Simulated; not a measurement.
# A computed series for ZnSiP2: pressure series

Consider ZnSiP2 in the chalcopyrite structure (space group I-42d, No. 122; a = 5.4187 Å, c = 10.5394 Å).

Cell and atoms are relaxed at each pressure.

Level of theory: PBE, PAW, 420 eV (no spin-orbit coupling).

```csv
variant,density,width of the top valence band,band gap,hole mass
base,3.34 g/cm³,1.19 eV,1.36 eV,"0.16 mₑ along c, 0.40 mₑ across (at Γ)"
pressure −2 GPa,3.25 g/cm³,1.15 eV,?,"0.15 mₑ along c, 0.42 mₑ across (at Γ)"
pressure −1 GPa,3.30 g/cm³,?,1.38 eV,"0.15 mₑ along c, 0.41 mₑ across (at Γ)"
pressure 1.8 GPa,?,1.23 eV,1.31 eV,"0.17 mₑ along c, 0.39 mₑ across (at Γ)"
pressure 4.2 GPa,3.49 g/cm³,1.28 eV,1.25 eV,"0.18 mₑ along c, 0.37 mₑ across (at Γ)"
pressure 9 GPa,3.64 g/cm³,1.38 eV,1.14 eV,"0.19 mₑ along c, 0.35 mₑ across (at Γ)"
pressure 18 GPa,3.89 g/cm³,1.53 eV,0.97 eV,"0.21 mₑ along c, 0.33 mₑ across (at Γ)"
pressure 30 GPa,4.16 g/cm³,1.70 eV,0.76 eV,"0.24 mₑ along c, 0.30 mₑ across (at Γ)"
pressure 45 GPa,4.44 g/cm³,1.86 eV,0.52 eV,"0.26 mₑ along c, 0.28 mₑ across (at Γ)"
pressure 60 GPa,4.68 g/cm³,2.02 eV,0.28 eV,"0.27 mₑ along c, 0.26 mₑ across (at Γ)"
```

Question: Some entries are withheld; estimate them.

Answer: 
- pressure −2 GPa, band gap: 1.41 eV
- pressure −1 GPa, width of the top valence band: 1.16 eV
- pressure 1.8 GPa, density: 3.41 g/cm³

Load acts through the strain it causes; cell and atoms are relaxed under it. Masses are band curvatures over ±0.01 Å⁻¹ around the edge. Whether these cells are dynamically stable was not tested. No other phases were tried under pressure. A zero or small gap of ZnSiP2 under pressure 60 GPa can be the functional's error rather than a property of the material.
